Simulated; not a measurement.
The parent structure is PbTe in the zinc blende structure (space group F-43m, No. 216; a = 7.284 Å; a hypothetical phase, not in the database extracts checked).

Modification: every Pb is replaced by Sn; the structure is relaxed again.

Levels (PAW): r2SCAN (500 eV, no spin-orbit coupling); HSE06+SOC (420 eV, with spin-orbit coupling).

The geometry is relaxed with r2SCAN.

```
Item               Value
---------------  -------
r2SCAN band gap  0.08 eV
```

With HSE06+SOC at the same geometry, the band gap changes from 0.08 eV to about 0.02 eV.

Single points use the geometry relaxed with r2SCAN. The hybrid gap comes from the SCF mesh plus the semilocal run's edge points and a few special points and is an upper bound. Differences between runs with and without spin-orbit coupling are approximate. Spin-orbit coupling, missing from the scalar runs, can matter with Te. Stability against distortions was not tested. For SnTe in this form, whether it has been made was not checked. A zero or small gap of SnTe can be the functional's error rather than a property of the material.
